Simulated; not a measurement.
**Point defects in PbTe**

Consider a 16-atom supercell of PbTe in the rock salt structure (space group Fm-3m, No. 225) at its relaxed geometry.

```
PbTe
1.0
    0.00000     6.56940     6.56940
    6.56940     0.00000     6.56940
    6.56940     6.56940     0.00000
Te Pb
8 8
Direct
  0.00000   0.00000   0.00000
  0.00000   0.00000   0.50000
  0.00000   0.50000   0.00000
  0.00000   0.50000   0.50000
  0.50000   0.00000   0.00000
  0.50000   0.00000   0.50000
  0.50000   0.50000   0.00000
  0.50000   0.50000   0.50000
  0.25000   0.25000   0.25000
  0.25000   0.25000   0.75000
  0.25000   0.75000   0.25000
  0.25000   0.75000   0.75000
  0.75000   0.25000   0.25000
  0.75000   0.25000   0.75000
  0.75000   0.75000   0.25000
  0.75000   0.75000   0.75000
```

One neutral defect a cell, atoms relaxed at fixed cell.

Calculations: PBE, PAW, 420 eV (no SOC), earlier PAW set.

| case | largest displacement of a host atom from its site in the perfect cell | pressure |
|---|---|---|
| perfect supercell | – | 0.0 GPa |
| Pb vacancy | 0.06 Å | -1.0 GPa |
| Sn on a Pb site, symmetric start | 0.04 Å | -0.3 GPa |
| Te interstitial (started 2.57 Å from the nearest host atom), symmetric start | 0.67 Å | 4.3 GPa |
| Li interstitial (started 2.32 Å from the nearest host atom) | 0.26 Å | 0.9 GPa |

The magnetic state is the one reached from the starting moments; the real material's order can differ, and small cells can't hold many antiferromagnetic ones. The cell is small, so the values are those of an ordered compound at a high defect concentration; dilute-limit values will differ. A case with no gap was solved on a k-mesh chosen for an insulator, which is coarse for it. Defects with a symmetric start kept the site's symmetry and may sit on a saddle; the others started slightly shaken. Seeded moments were not kept for Pb vacancy, Sn on a Pb site, Te interstitial (started 2.57 Å from the nearest host atom) and Li interstitial (started 2.32 Å from the nearest host atom).
